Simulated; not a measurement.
Starting structure for a constructed model of the (111) surface of fcc Rh, (√3x√3)R30° layer of Te, one a cell, on the site that continues the host's stacking (bottom of the slab: a bare face, its two planes held).

```yaml
crystal:
  lattice:
    - [4.06233, 2.34539, 0.00000]
    - [-4.06233, 2.34539, 0.00000]
    - [0.00000, 0.00000, 30.00000]
  atoms:
    - { symbol: Rh, position: [0.00000, 0.66667, 0.27463] }
    - { symbol: Rh, position: [0.33333, 0.33333, 0.27463] }
    - { symbol: Rh, position: [0.66667, 0.00000, 0.27463] }
    - { symbol: Rh, position: [0.00000, 0.33333, 0.34834] }
    - { symbol: Rh, position: [0.33333, 0.00000, 0.34834] }
    - { symbol: Rh, position: [0.66667, 0.66667, 0.34834] }
    - { symbol: Rh, position: [0.00000, 0.00000, 0.42204] }
    - { symbol: Rh, position: [0.33333, 0.66667, 0.42204] }
    - { symbol: Rh, position: [0.66667, 0.33333, 0.42204] }
    - { symbol: Rh, position: [0.00000, 0.66667, 0.49575] }
    - { symbol: Rh, position: [0.33333, 0.33333, 0.49575] }
    - { symbol: Rh, position: [0.66667, 0.00000, 0.49575] }
    - { symbol: Rh, position: [0.00000, 0.33333, 0.56946] }
    - { symbol: Rh, position: [0.33333, 0.00000, 0.56946] }
    - { symbol: Rh, position: [0.66667, 0.66667, 0.56946] }
    - { symbol: Rh, position: [0.00000, 0.00000, 0.64317] }
    - { symbol: Rh, position: [0.33333, 0.66667, 0.64317] }
    - { symbol: Rh, position: [0.66667, 0.33333, 0.64317] }
    - { symbol: Te, position: [0.00000, 0.66667, 0.72537] }
```

Level of theory: PBE (plane waves to 420 eV, PAW).

Slab: 19 atoms, 13.5 Å thick at the start with caps and adatoms (thin: gaps and levels are the slab's own); k 9x9x1, smearing 0.1 eV, dipole-corrected; 6 atoms held, the rest relaxed; held to the start's symmetry, so lower structures may exist; no spin, no spin-orbit, no U. Held atoms (counted from 1): 1, 2, 3, 4, 5, 6.

Task: Which atoms move most when this structure relaxes, how far, and what energy is gained?

Result: the energy falls by 0.79 eV. It is one candidate, not shown to be the stable structure of the face. Moves over a fifth of the largest (Å, atoms counted from 1):

| atom | Δx | Δy | Δz |
|---|---|---|---|
| Te19 | 0.00 | 0.00 | -0.44 |

Path of the relaxation:

| step | E − E_final (eV) | largest force component (eV/Å) |
|---|---|---|
| 1 | 0.786 | 2.891 |
| 2 | 0.226 | 1.925 |
| 3 | 0.024 | 0.324 |
| 4 | 0.006 | 0.121 |
| 5 | 0.000 | 0.016 |
| 6 | 0.000 | 0.016 |
